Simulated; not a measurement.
## Fermi-surface data of Sb (R-3m)

Data:

```
CELL_PARAMETERS angstrom
      2.09164     1.20761     3.35854
     -2.09164     1.20761     3.35854
      0.00000    -2.41522     3.35854
ATOMIC_POSITIONS crystal
  Sb 0.25284 0.25284 0.25284
  Sb 0.74716 0.74716 0.74716
```

Level of theory: PBEsol, rigid bands (plane waves, PAW, scalar-relativistic). Condition of this run: hydrostatic pressure 10 GPa (the target of the relaxation). How the cell was made: cell and atoms relaxed with PBEsol, then loaded as said. The cell keeps the A7 structure of ambient pressure, whereas real antimony at 10 GPa has changed to an incommensurate host-guest structure. k-mesh: 14 × 14 × 14.

| Quantity | Result |
|---|---|
| density of states at the Fermi level | 0.821 states/(eV·cell), both spins |
| bare Sommerfeld coefficient | 0.97 mJ/(mol of atoms·K²) |
| Drude plasma energy | 9.4 (x), 9.4 (y), 8.4 (z) eV |
| root-mean-square Fermi velocity | 1.4e6 m/s |
| resistivity times τ | 5.5 (x), 5.5 (y), 7.0 (z) ×10⁻²² Ω·m·s |

A metal at this level (no band gap); rigid bands, thermally averaged at 300 K, both spins. Spin-orbit coupling is left out. τ is one relaxation time for all states.
